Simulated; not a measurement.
## A computed series for CdF2: response to strain

Base system: CdF2 in the fluorite structure (space group Fm-3m, No. 225; a = 5.481 Å). Axes: x, y, z lie along the cube axes.

Strains are applied to the cell and any free atomic positions relax.

Calculations: PBE (plane waves to 420 eV, PAW, no SOC).

Notes on the quantities. pressure: mean of the normal stresses, compression positive.

| change | volume per atom | smallest direct gap | pressure |
|---|---|---|---|
| base | 13.73 Å³ | 3.47 eV | 0.00 GPa |
| uniaxial strain ε_zz = −3.00 % | 13.31 Å³ | 3.51 eV | 3.05 GPa |
| uniaxial strain ε_zz = −2.00 % | 13.45 Å³ | 3.50 eV | 1.98 GPa |
| uniaxial strain ε_zz = −1.50 % | 13.52 Å³ | 3.49 eV | 1.46 GPa |
| uniaxial strain ε_zz = −1.00 % | 13.59 Å³ | 3.49 eV | 0.96 GPa |
| uniaxial strain ε_zz = −0.50 % | 13.66 Å³ | 3.48 eV | 0.47 GPa |
| uniaxial strain ε_zz = +0.50 % | 13.79 Å³ | 3.45 eV | -0.46 GPa |
| uniaxial strain ε_zz = +1.00 % | 13.86 Å³ | 3.43 eV | -0.91 GPa |
| uniaxial strain ε_zz = +1.50 % | 13.93 Å³ | 3.41 eV | -1.34 GPa |
| uniaxial strain ε_zz = +2.00 % | 14.00 Å³ | (withheld) | (withheld) |

Problem. Complete the table.

Solution. 
- uniaxial strain ε_zz = +2.00 %, smallest direct gap: 3.38 eV
- uniaxial strain ε_zz = +2.00 %, pressure: -1.77 GPa

Gaps are read on the SCF mesh and a high-symmetry path. Whether these cells are dynamically stable was not tested.

The program is an electronic-structure code.
